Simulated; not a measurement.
# Stacking variants in As

Consider As in the A7 type structure (space group R-3m, No. 166; a = 3.783 Å, c = 10.109 Å (hexagonal axes); layered).

Each stacking is fully relaxed; shifts [u, v] are in units of the layer's in-plane vectors (at 120° in hexagonal layers), while a₁, a₂ are such vectors taken at 60°.

All numbers come from an electronic-structure code, PBE-D3(BJ), PAW, cutoff 420 eV, scalar-relativistic without spin-orbit coupling.

Candidates:
(a) two layers a cell, second shifted by (a₁+a₂)/3, start P-3m1
(b) two layers a cell, second turned by 180° and shifted by 2(a₁+a₂)/3, start P6_3/mmc
(c) one layer a cell, next layer shifted by [0, 0], start P-3m1
(d) one layer a cell, next layer shifted by (a₁+a₂)/3, start R-3m (not the A7 stacking, though of the same space group: here the facing atoms of neighbouring layers sit on top of each other)

For the base (A7):

| Quantity | Result |
|---|---|
| Volume per atom | 20.89 Å³ |

Q: Order them by volume per atom, highest first.

A: (b) two layers a cell, second turned by 180° and shifted by 2(a₁+a₂)/3, start P6_3/mmc (28.73 Å³), (d) one layer a cell, next layer shifted by (a₁+a₂)/3, start R-3m (28.38 Å³), (a) two layers a cell, second shifted by (a₁+a₂)/3, start P-3m1 (24.38 Å³), (c) one layer a cell, next layer shifted by [0, 0], start P-3m1 (23.26 Å³)

Stability against distortions was not tested.
